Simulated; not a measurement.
**MoS2 under a change: strain tensor (xx, yy, zz, yz, xz, xy) = (+0.14, −0.29, +0.18, +0.16, −0.78, +1.50) %**

Consider MoS$_{2}$ in the 3R-MoS2 type structure (space group R3m, No. 160; layered, stacked along the Cartesian z axis).

```
CELL_PARAMETERS angstrom
      1.55787     0.89944     5.78587
     -1.55787     0.89944     5.78587
      0.00000    -1.79888     5.78587
ATOMIC_POSITIONS crystal
  Mo 0.00004 0.00004 0.00004
  S  0.75646 0.75646 0.75646
  S  0.57680 0.57680 0.57680
```

Cartesian axes are those of the cell as printed.

Perturbation: strain tensor (xx, yy, zz, yz, xz, xy) = (+0.14, −0.29, +0.18, +0.16, −0.78, +1.50) %, atoms relaxed at fixed cell.

The values are results of PBEsol-D3(BJ) (plane waves to 420 eV, PAW, no SOC), earlier PAW set, not measurements. Settings: 12×12×12 k-points, 0.05 eV Fermi–Dirac smearing.

| quantity | base | changed | shift |
|---|---|---|---|
| volume per atom | 16.21 Å³ | 16.21 Å³ | 0.00 Å³ |
| space group | R3m (No. 160) | P1 (No. 1) | – |
| shortest interatomic distance | 2.380 Å | 2.370 Å | -0.0094 Å |
| energy relative to the base (free energy F) | 0 meV/atom | +4.7 meV/atom | +4.7 meV/atom |
| pressure (mean of the normal stresses, compression positive) | 0.00 GPa | 0.20 GPa | +0.20 GPa |
| band gap | 0.50 eV | at most about 0.55 eV | not resolved |
| gap character | – | indirect, Y → near k = (0, 0.167, -0.167) in the run's primitive reciprocal basis | – |
| largest internal atomic displacement | – | 0.027 Å | – |
| stress (xx, yy, zz, yz, xz, xy; compression positive) | – | (-0.18, 0.90, -0.11, -0.09, 0.30, -2.83) GPa | – |

Final structure:

```
MoS2
1.0
    1.52871     0.92946     5.78565
   -1.59140     0.88272     5.80979
   -0.07182    -1.78440     5.79340
Mo S
1 2
Direct
  0.00242   0.99790   0.99980
  0.76151   0.74921   0.75836
  0.56937   0.58619   0.57514
```

The base's conduction-band minimum was found on a band path, at k = (0, 0.190, -0.190). The strained cell's was read only at the nearest point of the 12×12×12 mesh, which lies off the minimum, so the two gaps don't show how strain shifts the gap. No phonon test of stability was made. Labels are those of the standard path for the cell's own space group.

The program is an electronic-structure code.
